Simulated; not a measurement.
Adsorption energy and surface dipole of O on monolayer 1H WS2, one in a 3x3 cell, started at the site 'bridge S-S (span 3.2 Å)', worked from the runs' numbers; total energies count from the potentials' own zero.

Host crystal: monolayer 1H WS2, with a band gap (PBE, scalar-relativistic without spin-orbit coupling).

Method: PBE (plane waves to 420 eV, PAW).

Model: 28-atom slab, 2x2x1 mesh, Fermi-Dirac 0.01 eV, dipole correction, 1 atoms held, the rest relaxed; no symmetry held; spin-polarised, no spin-orbit, no U, no dispersion correction. The starting moment vanished. At the end it is bonded to S. In PBE it is, or lies within 0.03 eV of, the lowest of the starts that converged.

| quantity | value |
|---|---|
| slab with the adsorbate | -110288.207 eV |
| clean slab, same cell and mesh | -109722.909 eV |
| reference, ½ O2(g) | -564.968 eV |
| area of the cell | 79.19 Å² |
| change of the step from the bottom to the top vacuum level | 0.535 eV |

What is the adsorption energy against this reference?

E(slab + adsorbate) − E(slab) − E(reference) = -0.33 eV, so in this state the adsorbate is more stable than in the reference, at a coverage of 1.26 a nm².

What dipole does adsorption add to the slab along the outward normal (Helmholtz relation, ε₀ = 0.005526 e/(V·Å))?

p = −ε₀·A·ΔV = -0.234 e·Å = -1.13 D; its negative end points to the vacuum, which raises the vacuum level.
